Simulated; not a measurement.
A structure of Bi2Te3 on Bi2Te3 on Bi2Te3 (facing Te atop Te, which symmetry holds and which is mostly a maximum against sliding) off equilibrium:

```
CELL_PARAMETERS angstrom
      4.35602     0.00000     0.00000
     -2.17801     3.77243     0.00000
      0.00000     0.00000    46.40000
ATOMIC_POSITIONS crystal
  Te 0.33333 0.66667 0.19397
  Bi 0.66667 0.33333 0.23060
  Te 0.00000 0.00000 0.27371
  Bi 0.33333 0.66667 0.31681
  Te 0.66667 0.33333 0.35345
  Te 0.66667 0.33333 0.42026
  Bi 0.33333 0.66667 0.45690
  Te 0.00000 0.00000 0.50000
  Bi 0.66667 0.33333 0.54310
  Te 0.33333 0.66667 0.57974
  Te 0.33333 0.66667 0.64655
  Bi 0.66667 0.33333 0.68319
  Te 0.00000 0.00000 0.72629
  Bi 0.33333 0.66667 0.76940
  Te 0.66667 0.33333 0.80603
```

Level of theory: PBE+D3(BJ) (plane waves to 420 eV, PAW). Scalar-relativistic, without spin–orbit coupling. Its k-point mesh 9×9×1, Fermi–Dirac width 0.01 eV. A dipole correction is on.

### Question
What forces act on the atoms (eV/Å, in the order given)?

### Answer
```json
[
 {"atom": "Te1", "Fx": "0.000", "Fy": "0.000", "Fz": "-0.235"},
 {"atom": "Bi2", "Fx": "0.000", "Fy": "0.000", "Fz": "0.037"},
 {"atom": "Te3", "Fx": "0.000", "Fy": "0.000", "Fz": "0.060"},
 {"atom": "Bi4", "Fx": "0.000", "Fy": "0.000", "Fz": "-0.447"},
 {"atom": "Te5", "Fx": "0.000", "Fy": "0.000", "Fz": "-0.394"},
 {"atom": "Te6", "Fx": "0.000", "Fy": "0.000", "Fz": "0.404"},
 {"atom": "Bi7", "Fx": "0.000", "Fy": "0.000", "Fz": "0.438"},
 {"atom": "Te8", "Fx": "0.000", "Fy": "0.000", "Fz": "0.000"},
 {"atom": "Bi9", "Fx": "0.000", "Fy": "0.000", "Fz": "-0.438"},
 {"atom": "Te10", "Fx": "0.000", "Fy": "0.000", "Fz": "-0.404"},
 {"atom": "Te11", "Fx": "0.000", "Fy": "0.000", "Fz": "0.394"},
 {"atom": "Bi12", "Fx": "0.000", "Fy": "0.000", "Fz": "0.447"},
 {"atom": "Te13", "Fx": "0.000", "Fy": "0.000", "Fz": "-0.060"},
 {"atom": "Bi14", "Fx": "0.000", "Fy": "0.000", "Fz": "-0.037"},
 {"atom": "Te15", "Fx": "0.000", "Fy": "0.000", "Fz": "0.235"}
]
```
